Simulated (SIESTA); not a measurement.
SIESTA run on MoSeS (Amm2, 6 atoms in the cell): self-consistent single point. The cell is a stack of alternating MoS2 and MoSe2 layers, set much further apart along the long axis than in the bulk crystals, not a mixed or Janus layer.

Computed with SIESTA with LDA PW92, numerical atomic orbitals DZP, PseudoDojo LDA standard norm-conserving potentials (rewritten from UPF to PSML).

```
MoSeS
1.0
   19.39874     0.00000     0.00000
    0.00000     1.62448     2.81398
    0.00000    -1.62448     2.81398
Mo Se S
2 2 2
Direct
  0.00000   0.55593   0.55593
  0.50000   0.33295   0.33295
  0.58657   0.66625   0.66625
  0.41343   0.66625   0.66625
  0.07890   0.22260   0.22260
  0.92110   0.22260   0.22260
```

Reference input (self-consistent single point, DFT, GGA PBEsol, numerical atomic orbitals DZP, PseudoDojo PBEsol standard norm-conserving potentials (rewritten from UPF to PSML)): XC.functional = GGA; XC.authors = PBEsol; potentials = PseudoDojo PBEsol standard; PAO.BasisSize = DZP; PAO.EnergyShift = 0.01 Ry; MeshCutoff = 350 Ry; kgrid.MonkhorstPack = 1 7 7; OccupationFunction = FD; ElectronicTemperature = 10 K; MaxSCFIterations = 150; SCF.Mixer.Method = Pulay; SCF.Mixer.Weight = 0.25. This run's input differs from it in these lines:

```diff
@@ -1,2 +1,2 @@
-# files in the folder: Mo.psml Se.psml S.psml (PseudoDojo PBEsol standard)
+# files in the folder: Mo.psml Se.psml S.psml (PseudoDojo LDA standard)
 SystemName  MoSeS
@@ -27,4 +27,4 @@
 
-XC.functional                GGA
-XC.authors                   PBEsol
+XC.functional                LDA
+XC.authors                   PW92
 PAO.BasisSize                DZP
```

Log, with long lists cut:

```
        iscf     Eharris(eV)        E_KS(eV)     FreeEng(eV)     dDmax    Ef(eV) dHmax(eV)
   scf:    1   -10940.562562   -10999.120528   -10999.120528  0.789659 -2.066128 23.790913
   scf:    2   -10983.923729   -11016.993372   -11016.993372  0.680854 -4.900705 13.873440
   scf:    3   -11024.198284   -11024.845678   -11024.845678  0.348723 -3.718794  3.720686
   scf:    4   -11025.311682   -11025.139308   -11025.139308  0.050541 -3.876878  1.097835
   scf:    5   -11025.243879   -11025.243885   -11025.243885  0.074231 -4.389810  0.722950
   [... 3 lines left out ...]
   scf:    9   -11025.273617   -11025.275118   -11025.275118  0.004528 -4.416026  0.100651
   scf:   10   -11025.275443   -11025.275409   -11025.275409  0.001524 -4.404050  0.013808
   scf:   11   -11025.275412   -11025.275414   -11025.275414  0.000232 -4.404280  0.003319
   scf:   12   -11025.275414   -11025.275414   -11025.275414  0.000050 -4.404163  0.000429
SCF Convergence by DM+H criterion
max |DM_out - DM_in|         :     0.0000498485
max |H_out - H_in|      (eV) :     0.0004287944
SCF cycle converged after 12 iterations

Using DM_out to compute the final energy and forces

siesta: E_KS(eV) =           -11025.2754

siesta: E_KS - E_eggbox =    -11025.2754

siesta: Atomic forces (eV/Ang):
     1   -0.000095   -0.000000    0.003486
     2    0.000159   -0.000000   -0.001933
     3    0.346152    0.000000    0.001139
     4   -0.346311    0.000000    0.001139
     5   -0.164844    0.000000   -0.000636
     6    0.164939   -0.000000   -0.000636
   Tot   -0.000000    0.000000    0.002559
   Max    0.346311
   Res    0.127835    sqrt( Sum f_i^2 / 3N )
   Max    0.346311    constrained

   [... lines left out ...]
siesta: FreeEng =    -11025.275414
   [... lines left out ...]
siesta:    -0.003734    0.000000    0.000000
siesta:     0.000000    0.020018   -0.000000
siesta:     0.000000   -0.000000    0.019990

siesta: Cell volume =        177.353690 Ang**3

siesta: Pressure (static):
siesta:                Solid            Molecule  Units
siesta:          -0.00013169         -0.00021082  Ry/Bohr**3
siesta:          -0.01209121         -0.01935650  eV/Ang**3
siesta:         -19.37224909        -31.01252818  kBar
```

The run converged in 12 iterations. Against the reference run the pressure goes from -0.38 to -1.94 GPa, the largest force goes from 0.589 to 0.346 eV/Å and the gap on the mesh goes from 1.173 to 1.215 eV. The 7 × 7 in-plane mesh misses the K point, where such layers have band edges, so the true gaps can be smaller and this small change in the gap isn't settled. The pressure is averaged over a cell with wide empty space between the layers.

The starting cell comes from a database of computed structures (which also holds hypothetical and non-ambient phases and stackings), without a prior relaxation at this level. Values carry the incompleteness of an atom-centred basis.

Cost on one core of a shared machine: roughly 30 s.
